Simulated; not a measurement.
Consider Ge2Sb2Te5 (space group P-3m1, No. 164) in the Petrov stacking, one of several layer sequences proposed for this compound.

Ge2Sb2Te5 has the trigonal space group P-3m1 (No. 164), Pearson symbol hP9. Conventional cell: a = 4.2342 Å, b = 4.2342 Å, c = 17.4364 Å, α = 90.00°, β = 90.00°, γ = 120.00°. Te1 on 1a sees 6 Sb at 3.144 Å (octahedral). Sb on 2d has 3 Te at 2.993 Å and 3 Te at 3.144 Å (octahedral). Te2 on 2d is coordinated by 3 Sb at 2.993 Å and 3 Ge at 3.315 Å (octahedral). Ge on 2c is coordinated by 3 Te at 2.832 Å and 3 Te at 3.315 Å (octahedral). Te3 on 2d sees 3 Ge at 2.832 Å (trigonal pyramidal). (Neighbours: up to the widest gap in distance over summed covalent radii, below 1.35, at either atom.)

Computed with an electronic-structure code, PBE-D3(BJ), PAW, cutoff 420 eV, without spin-orbit coupling, earlier PAW set.

One change was made to it. Results:

```csv
quantity,base,after
density,6.30 g/cm³,8.38 g/cm³
c/a ratio,4.118,4.608
```

Question: What was done to the base?
A. pressure 4.2 GPa
B. pressure 9 GPa
C. pressure 1.8 GPa
D. pressure 18 GPa

Answer: D, pressure 18 GPa. For comparison, the density in the other runs: pressure 9 GPa gives 7.54 g/cm³; pressure 4.2 GPa gives 7.05 g/cm³; pressure 1.8 GPa gives 6.75 g/cm³. The higher c/a ratio is not plain compression of the layers: from 9 to 18 GPa, a shrinks from 3.99 to 3.71 Å while c grows from 16.43 to 17.08 Å, with the space group kept.

Spin-orbit coupling, missing from the scalar runs, can matter with Sb and Te. Load acts through the strain it causes; cell and atoms are relaxed under it. No phonon test of stability was made. No other phases were tried under pressure. The final runs are not spin-polarised. The program warned that a D3 coordination switch lies within reach, so dispersion energies are less smooth here.
